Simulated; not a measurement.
Step 1 of the relaxation of C vacancy + 4 H in diamond, charge 0: positions (Å) and forces (eV/Å). The numbers are results of PBE, PAW (plane waves to 420 eV), not measurements. 2×2×2 shifted k-points, no spin polarisation. The relaxation began from host sites, with small random moves. Other starts of this defect can end lower.

```
67
Lattice="7.1431 0.0000 0.0000 0.0000 7.1431 0.0000 0.0000 0.0000 7.1431" Properties=species:S:1:pos:R:3:forces:R:3 pbc="T T T"
C     -0.0175     1.7541     1.8336    1.7557    1.6289   -2.5332
C      0.9297     0.8871     0.9399    2.3727    3.8717    3.5297
C      0.9441     2.6823     2.6476   -2.7147    0.1540    1.3423
C      1.7453    -0.0343     1.8138    2.9344    1.8673   -1.3900
C      1.8256     1.7563     0.0339   -0.4384    1.1335   -0.2300
C      2.6328     0.9118     2.7124    2.2247   -1.5118   -1.0486
C      2.6761     2.7055     0.9465    0.8114   -1.2002   -2.0627
C     -0.0024    -0.0269     3.5180   -0.0937    2.2109    2.9713
C      0.0221     1.8258     5.3962   -0.8756   -2.2109   -0.5711
C      0.8451     0.9173     4.4377    2.2684   -0.6520    1.4399
C      0.9369     2.7096     6.2768   -1.1454   -1.2718    0.4758
C      1.8440     0.0129     5.3637   -2.3627   -1.2011   -1.2499
C      1.7874     1.7942     3.5689   -0.6871    0.3038    0.2456
C      2.7115     0.8453     6.2342   -0.4941    2.3866   -0.0418
C      2.6697     2.6779     4.4646    0.4356   -0.3782    0.2115
C     -0.0052     3.5683     0.0597    1.1226    0.3431   -2.3915
C      0.0182     5.3938     1.8298   -0.6499   -0.9963   -0.7275
C      0.9387     4.4922     0.9200   -2.6602   -0.5482   -0.3426
C      0.9365     6.2884     2.6941   -2.2912   -2.6443    0.3672
C      1.7934     3.5736     1.7900    0.4253    0.7418   -0.0051
C      1.7376     5.3571    -0.0358    3.2308   -0.6356    1.4531
C      2.6808     4.4721     2.6746    0.3319   -0.1382    0.2016
C      2.6732     6.2377     0.8345   -0.0427    0.4763    1.9043
C     -0.0072     3.5726     3.5662    0.7917   -0.8890   -0.1097
C     -0.0513     5.3283     5.3462    2.9548    1.5642   -0.6323
C      0.9454     4.4476     4.4407   -3.0090    0.6632    0.8194
C      0.9419     6.2594     6.2836    0.8421   -3.6507   -5.6263
C      1.7796     3.5712     5.3639    1.6064    0.0222   -0.1775
C      1.7880     5.3489     3.5737    0.9432    0.4041   -0.1938
C      2.7340     4.4448     6.2376   -2.5644    0.7092   -0.2140
C      2.7151     6.2178     4.4295   -0.6328    1.2937    1.5445
C      3.5807     0.0161    -0.0571    0.3349   -1.2950    2.4378
C      3.5688     1.7772     1.7856   -0.8530    1.1717    1.0771
C      4.4397     0.9471     0.8862   -0.3398   -2.2742    0.3878
C      4.4691     2.6857     2.6818   -0.2436   -0.5635    0.0271
C      5.3039     0.0234     1.7998    2.0993    0.7846   -1.0714
C      5.2979     1.7781    -0.0032    2.2809   -0.0508    0.0322
C      6.2745     0.9335     2.7156   -1.8781   -2.1263   -1.4091
C      6.2625     2.6448     0.8449   -0.8398    0.5295    2.8157
C      3.5792    -0.0016     3.5760    0.2085    0.1703   -0.3196
C      3.5710     1.7774     5.3541    0.3310    0.2961    0.5515
C      4.5053     0.9001     4.5077   -1.3736   -0.7153   -1.7611
C      4.4331     2.6696     6.3005    0.5815    0.1813   -2.5348
C      5.3937    -0.0448     5.3410   -1.7130    2.1314    1.6141
C      5.3561     1.7830     3.5631    0.6337    0.0324    1.5130
C      6.2230     0.8438     6.2715   -3.7954    6.2707   -4.9951
C      6.2614     2.6206     4.4743   -0.3173    2.8835    0.1933
C      3.5781     3.5662    -0.0030   -0.5293    0.0163    0.6326
C      3.5673     5.3636     1.7809    0.2244   -0.4100   -1.6065
C      4.4656     4.4291     0.8444    0.7735    1.6785    1.9902
C      4.4843     6.2626     2.6234   -1.6613   -0.3748    2.2795
C      5.3499     3.5754     1.7891   -0.1274   -0.8056   -1.1024
C      5.4122     5.3816     0.0005   -1.9351   -1.7688    0.3108
C      6.1936     4.4473     2.6886    2.9203    0.8854    0.0168
C      6.2312     6.2818     0.9403   -4.6407   -6.2539    5.2279
C      3.5730     3.5699     3.5803   -0.1246    0.1491   -0.3251
C      3.5767     5.3642     5.3545    0.8860   -1.1129    0.2384
C      4.4665     4.4596     4.4571   -0.0068    0.2885    0.3554
C      4.4842     6.2137     6.2936    0.1515    1.3395   -2.3065
C      5.3525     3.5789     5.3594   -0.4285   -1.4376   -0.1869
C      5.3641     5.3515     3.5712   -1.0582    0.7157   -0.4265
C      6.2404     4.4456     6.1941    0.7690    0.6814    2.7498
C      6.2232     6.3035     4.4588    1.8855   -3.6576   -1.2993
H      0.3775     0.3164     0.3148    3.9372    4.2370    4.3218
H      0.2863    -0.2672    -0.3080    6.1838   -6.3019   -5.7558
H     -0.3398     0.2677    -0.2926   -5.0116    5.1368   -3.6540
H     -0.3615    -0.3421     0.3502   -1.7136   -2.2779    3.0223
```

The cell's energy here lies 8.80 eV above the relaxed end, reached after 6 steps.
